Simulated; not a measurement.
**Effect of tensor shear ε_xy = +1.43 % on Si**

Start from Si in the diamond structure (space group Fd-3m, No. 227; a = 5.402 Å). Axes: x, y, z lie along the cube axes.

Now apply this change: tensor shear ε_xy = +1.43 % (engineering shear γ = 0.0286), atoms relaxed at fixed cell.

The values are results of LDA/PAW, no spin-orbit coupling, not measurements. Γ-centred 11×11×11 mesh, Fermi–Dirac width 0.05 eV.

```json
[
 {"quantity": "volume per atom", "base": "19.71 Å³", "changed": "19.70 Å³", "shift": "-0.004 Å³"},
 {"quantity": "space group", "base": "Fd-3m (No. 227)", "changed": "Imma (No. 74)", "shift": "–"},
 {"quantity": "shortest interatomic distance", "base": "4.420 bohr", "changed": "4.402 bohr", "shift": "-0.0187 bohr"},
 {"quantity": "energy relative to the base (free energy F)", "base": "0 meV/atom", "changed": "+3.8 meV/atom", "shift": "+3.8 meV/atom"},
 {"quantity": "pressure (mean of the normal stresses, compression positive)", "base": "-0.01 GPa", "changed": "0.01 GPa", "shift": "+0.012 GPa"},
 {"quantity": "band gap", "base": "0.45 eV", "changed": "0.22 eV", "shift": "-0.225 eV"},
 {"quantity": "gap character", "base": "indirect, Γ → 0.87 of the way from Γ to X", "changed": "indirect, Γ → 0.93 of the way from Γ to X", "shift": "–"},
 {"quantity": "valence-band top at Γ (three highest levels, from the VBM)", "base": "0.00, 0.00, 0.00 eV", "changed": "0.00, -0.15, -0.27 eV", "shift": "–"},
 {"quantity": "largest internal atomic displacement", "base": "–", "changed": "0.011 Å", "shift": "–"},
 {"quantity": "stress (xx, yy, zz, yz, xz, xy; compression positive)", "base": "–", "changed": "(0.03, 0.03, -0.04, 0.00, 0.00, -2.15) GPa", "shift": "–"}
]
```

Cost of the whole job for the changed cell (relaxation, final SCF and bands): around 14 core-seconds (rough).

The changed cell carries an imposed strain; the base is relaxed. The position of the conduction-band minimum is read off points along a k-path, and its shift from 0.87 to 0.93 is no larger than their spacing, so its size is rough. Stability against distortions was not tested. The zero or small gap of Si under tensor shear ε_xy = +1.43 % can change with the level of theory. Labels are those of the standard path for the cell's own space group.
